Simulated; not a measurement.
**Cu interstitial (the NiAs-type model of MoN (P6_3/mmc) host)**

Calculation: PBE, PAW (plane waves to 420 eV). Details: 96-site cell; 4×4×3 shifted k-points; start: void with 3N nearest; no Hubbard U; not converged in cell size; the relaxation kept the symmetry of the starting site; relaxed from one start, so a lower configuration may exist; flagged in the runs: a host that isn't quite at rest in this cell.

Neighbours after relaxation, in Å: of the Cu atom: N 1.84, N 1.84, N 1.86.

The name describes the start; the neighbours show where the atoms ended.

| charge | moment (μB) | largest move off a lattice site (Å) |
|---|---|---|
| 0 | not spin-polarised | 0.24 |

Flagged in the runs: a host that isn't quite at rest in this cell.
